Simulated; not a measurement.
Cell of (GaAs)9/(InAs)5 zinc blende (001) superlattice on GaAs, relaxed at this level with a, b, angles of the cell held:

```xyz
28
Lattice="4.0642 0.0000 0.0000 0.0000 4.0642 0.0000 0.0000 0.0000 42.4422" Properties=species:S:1:pos:R:3 pbc="T T T"
Ga     0.0000     0.0000     0.0970
As     2.0321     0.0000     1.5353
Ga     2.0321     2.0321     2.9726
As     0.0000     2.0321     4.4085
Ga     0.0000     0.0000     5.8448
As     2.0321     0.0000     7.2803
Ga     2.0321     2.0321     8.7164
As     0.0000     2.0321    10.1521
Ga     0.0000     0.0000    11.5880
As     2.0321     0.0000    13.0238
Ga     2.0321     2.0321    14.4595
As     0.0000     2.0321    15.8956
Ga     0.0000     0.0000    17.3311
As     2.0321     0.0000    18.7675
Ga     2.0321     2.0321    20.2033
As     0.0000     2.0321    21.6407
Ga     0.0000     0.0000    23.0790
As     2.0321     0.0000    24.5034
In     2.0321     2.0321    26.1738
As     0.0000     2.0321    27.8312
In     0.0000     0.0000    29.4896
As     2.0321     0.0000    31.1494
In     2.0321     2.0321    32.8090
As     0.0000     2.0321    34.4687
In     0.0000     0.0000    36.1285
As     2.0321     0.0000    37.7869
In     2.0321     2.0321    39.4442
As     0.0000     2.0321    41.1146
```

The numbers are results of PBE (plane waves to 420 eV, PAW), not measurements. Spin–orbit coupling is left out. Its k-point mesh 8×8×1, Fermi–Dirac width 0.01 eV.

Task: Give the plane-averaged electrostatic potential energy of an electron along the normal (the smooth PAW potential), about its mean over the cell.

Result: (z (Å), V (eV)): (0.000, -0.32); (0.295, -0.28); (0.737, -0.33); (1.032, 0.25); (1.474, 1.73); (1.768, 1.31); (2.063, 0.16); (2.505, -0.21); (2.800, -0.29); (3.242, -0.24); (3.537, -0.28); (3.979, 0.54); (4.274, 1.61); (4.568, 1.55); (5.011, -0.09); (5.305, -0.26); (5.747, -0.31); (6.042, -0.28); (6.337, -0.22); (6.779, 0.26); (7.074, 1.41); (7.516, 1.31); (7.811, 0.15); (8.105, -0.31); (8.547, -0.28); (8.842, -0.30); (9.284, -0.28); (9.579, 0.00); (10.021, 1.62); (10.316, 1.54); (10.611, 0.43); (11.053, -0.25); (11.347, -0.25); (11.789, -0.27); (12.084, -0.22); (12.379, -0.19); (12.821, 1.43); (13.116, 1.70); (13.558, 0.14); (13.853, -0.31); (14.147, -0.21); (14.589, -0.30); (14.884, -0.19); (15.326, 0.02); (15.621, 1.17); (16.063, 1.53); (16.358, 0.41); (16.653, -0.33); (17.095, -0.25); (17.389, -0.32); (17.832, -0.23); (18.126, -0.19); (18.421, 0.88); (18.863, 1.69); (19.158, 0.70); (19.600, -0.31); (19.895, -0.22); (20.189, -0.32); (20.632, -0.19); (20.926, -0.31); (21.368, 1.17); (21.663, 1.76); (22.105, 0.40); (22.400, -0.33); (22.695, -0.19); (23.137, -0.33); (23.432, -0.21); (23.874, -0.17); (24.168, 1.00); (24.463, 1.89); (24.905, 0.98); (25.200, 0.38); (25.642, -1.38); (25.937, -2.97); (26.232, -3.36); (26.674, -1.59); (26.968, 0.00); (27.411, 0.99); (27.705, 1.95); (28.147, 1.37); (28.442, 0.52); (28.737, -0.15); (29.179, -2.67); (29.474, -3.39); (29.916, -2.05); (30.211, -0.28); (30.505, 0.47); (30.947, 1.76); (31.242, 2.01); (31.684, 0.67); (31.979, 0.11); (32.274, -1.36); (32.716, -3.33); (33.011, -3.09); (33.453, -0.68); (33.747, 0.35); (34.190, 1.50); (34.484, 2.08); (34.779, 1.39); (35.221, 0.29); (35.516, -0.86); (35.958, -3.18); (36.253, -3.28); (36.547, -2.10); (36.990, 0.19); (37.284, 0.75); (37.726, 2.05); (38.021, 1.66); (38.316, 0.68); (38.758, -0.45); (39.053, -2.25); (39.495, -3.37); (39.790, -2.51); (40.232, 0.00); (40.526, 0.52); (40.821, 1.35); (41.263, 1.69); (41.558, 0.53); (42.000, -0.29); (42.295, -0.26)
